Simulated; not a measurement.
Consider a 16-atom supercell of LiF in the rock salt structure (space group Fm-3m, No. 225; a = 3.9902 Å) at its relaxed geometry.

All numbers come from r2SCAN (PAW, without spin-orbit coupling).

One neutral defect a cell, atoms relaxed at fixed cell.

One change was made to it. Results:

The pressure goes from zero to 18.6 GPa; the largest displacement of a host atom from its site in the perfect cell comes out as 0.26 Å.

**Question.** Which of these changes matches the shifts?
(A) Cl on a F site
(B) Li interstitial (started 1.56 Å from the nearest host atom)
(C) I on a F site, symmetric start

**Answer.** B, Li interstitial (started 1.56 Å from the nearest host atom). For comparison, the pressure in the other runs: I on a F site, symmetric start gives 31.5 GPa; Cl on a F site gives 12.4 GPa.

In so small a cell the defect repeats every few ångströms: this is an ordered compound, not a dilute defect. The mesh was chosen for an insulator and is coarse for the gapless case. Defects with a symmetric start kept the site's symmetry and may sit on a saddle; the others started slightly shaken. Cl and I on a F site leave closed shells, without moments. The Li interstitial brings an odd electron, whose starting moment died away; a magnetic solution may exist there.
